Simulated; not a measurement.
A constructed model of the (100) surface of silicon, top plane replaced by Sn dimers, 2x1 (bottom of the slab: dihydride, held)

All values below come from PBE (plane waves to 420 eV, PAW).

Slab: 20 atoms, 11.1 Å thick at the start with caps and adatoms (thin: gaps and levels are the slab's own); k 4x7x1, smearing 0.025 eV, dipole-corrected; 8 atoms held, the rest relaxed; start symmetry kept, larger cells not searched; no spin (no spin-polarised run to compare, though such a face may carry moments), no spin-orbit, no U. The slab shows no gap on its mesh. It is one candidate, not shown to be the stable structure of the face.

```json
{
 "work_function_of_the_top_face": "4.12 eV",
 "energy_released_by_relaxation": "0.69 eV",
 "cost": "very roughly 7 core-minutes"
}
```
